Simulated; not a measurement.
Input for Na 3C with extrinsic stacking, 10 layers (in a parent form that need not be the stable one):

Input:
```yaml
crystal:
  lattice:
    - [3.740594878, -0.00000003, 0.000000019]
    - [-1.870297415, 3.239450205, -0.000000026]
    - [0.000000153, -0.000000153, 30.541829475]
  atoms:
    - { symbol: Na, position: [0.0, 0.0, 0.0] }
    - { symbol: Na, position: [0.3333333, 0.6666667, 0.1] }
    - { symbol: Na, position: [0.6666667, 1.3333333, 0.2] }
    - { symbol: Na, position: [0.0, 0.0, 0.3] }
    - { symbol: Na, position: [0.3333333, 0.6666667, 0.4] }
    - { symbol: Na, position: [0.6666667, 1.3333333, 0.5] }
    - { symbol: Na, position: [0.0, 0.0, 0.6] }
    - { symbol: Na, position: [0.3333333, 0.6666667, 0.7] }
    - { symbol: Na, position: [0.6666667, 1.3333333, 0.8] }
    - { symbol: Na, position: [0.3333333, 0.6666667, 0.9] }
basis:
  ecutwfc: 420
  ecutrho_ratio: 4
  xc_grid: 2
kpoints:
  mp_grid: { grid: [21, 21, 2] }
hamiltonian:
  xc: pbe
  dispersion: none
  pseudopotentials: { kind: paw }
scf:
  n_extra_bands: 19
  occupations: { method: fermi_dirac, width: 0.05 }
output:
  forces: true
  stress: true
relax:
  f_tol: 0.01
  max_steps: 60
  cell: { fix: [a, b, gamma], stress_tol: 0.03 }
```

Method: PBE (plane waves to 420 eV, PAW). Spin–orbit coupling is left out. Its k-point mesh 21×21×2, Fermi–Dirac width 0.05 eV.

Problem. What does the end of the output print (band table and long remarks left out, numbers rounded to eight decimals)?

Solution. 
```
SCF converged after 6 iterations
Free energy (F): -14864.188919 eV
Harris-Foulkes:  -14864.188919 eV  (|F-HF|=3.64e-12)
Internal energy: -14864.152030 eV  (E = F + TS)
E sigma→0 (E₀):  -14864.170474 eV
Entropy (-TS):   -0.036890 eV (-3.689 meV/atom)
Fermi energy:    1.752132 eV
--- Per-component energies (eV) ---
  E_band       = -2410.068262
  E_kinetic    = 1201.702663
  E_local      = -14423.758224  (includes V_loc(G=0)·N_el)
  E_nonlocal   = 1151.098429
  E_hartree    = 5276.437742
  E_xc         = -383.548667
  E_vxc        = -492.808841  (∫ρ·V_xc dr)
  E_paw        = -2631.632666  (= ΣΔE_a)
  E_vpaw       = -399.177554  (= ΣTr[D̂ρ^β])
  E_aug_tail   = -0.000284  (compensation charges beyond the density's cutoff)
  E_ewald      = -5054.451023
  E_smearing   = -0.036890  (= −TS)
  E_closure    = 0.000000  (closes the sum)
  Σ components = -14864.188919   (vs F -14864.188919, Δ=0.00e0)
--- Forces (eV/Å), atoms counted from 1 ---
  atom   1  Na    0.00000000     0.00000000     0.00000216
  atom   2  Na     0.00000000    0.00000000    -0.00006400
  atom   3  Na    0.00000000     0.00000000     0.00000139
  atom   4  Na     0.00000000    0.00000000    -0.00000209
  atom   5  Na     0.00000000     0.00000000     0.00000000
  atom   6  Na    0.00000000     0.00000000     0.00000209
  atom   7  Na     0.00000000    0.00000000    -0.00000139
  atom   8  Na    0.00000000     0.00000000     0.00006400
  atom   9  Na     0.00000000    0.00000000    -0.00000216
  atom  10  Na    0.00000000     0.00000000     0.00000000
  max |Σ_I F_I| component: 3.62e-20 eV/Å
--- Stress (GPa, compression-positive) ---
        0.020394      0.000000       0.000000
       0.000000       0.020394      0.000000
        0.000000      0.000000      -0.021683
  P = ⅓ Tr σ = 0.0064 GPa (0.064 kbar)
--- Relaxed structure (1 steps of the walk, 1 accepted, 1 SCFs on fresh bases) ---
  F+E_penalty+E_count = -14864.18891910 eV   max|allowed force component| = 6.400e-5 eV/Å   (the final SCF, on the basis selected at the relaxed cell)
  cell:  # Å, volume = 370.0897 Å³
    - [3.74059488, -2.88564063e-8, 0.0]
    - [-1.87029741, 3.23945020, 0.0]
    - [-1.06717507e-9, 1.28174701e-9, 30.54182948]
  atoms:
    - { symbol: Na, position: [0.0, 0.0, 0.0] }
    - { symbol: Na, position: [0.33333333, 0.66666667, 0.10000000] }
    - { symbol: Na, position: [0.66666667, 1.33333333, 0.20000000] }
    - { symbol: Na, position: [0.0, 0.0, 0.30000000] }
    - { symbol: Na, position: [0.33333333, 0.66666667, 0.40000000] }
    - { symbol: Na, position: [0.66666667, 1.33333333, 0.5] }
    - { symbol: Na, position: [0.0, 0.0, 0.60000000] }
    - { symbol: Na, position: [0.33333333, 0.66666667, 0.70000000] }
    - { symbol: Na, position: [0.66666667, 1.33333333, 0.80000000] }
    - { symbol: Na, position: [0.33333333, 0.66666667, 0.90000000] }
```

Cost: about 2.6 core-minutes (a rough figure).
